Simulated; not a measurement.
**AlN (Fm-3m, No. 225, 2 atoms in the cell; start mp-1330; high-pressure phase)**

The numbers are results of PBEsol (PAW), not measurements.

Numerical settings: plane-wave cutoff 520 eV, 14×14×14 k mesh, Fermi–Dirac smearing 0.01 eV, scalar-relativistic PAW data made under PBE.

Cell (relaxed with PBEsol):

```cif
data_Al4N4
_chemical_formula_sum 'Al4 N4'
_space_group_name_H-M_alt 'Fm-3m'
_space_group_IT_number 225
_space_group_name_Hall '-F 4 2 3'
_cell_length_a 4.04455
_cell_length_b 4.04455
_cell_length_c 4.04455
_cell_angle_alpha 90.000
_cell_angle_beta 90.000
_cell_angle_gamma 90.000
loop_
_atom_site_label
_atom_site_type_symbol
_atom_site_symmetry_multiplicity
_atom_site_Wyckoff_symbol
_atom_site_fract_x
_atom_site_fract_y
_atom_site_fract_z
_atom_site_occupancy
Al1 Al 4 b 0.50000 0.50000 0.50000 1
N1 N 4 a 0.00000 0.00000 0.00000 1
```
(The calculation used a cell of 2 atoms; values per cell refer to that cell.)

```json
{
 "band_gap": "4.55 eV (indirect)",
 "smallest_direct_gap_on_the_k_points_sampled": "5.64 eV"
}
```

Computed values are for the static lattice.

A start named mp-… is a Materials Project structure, which need not be a measured phase.
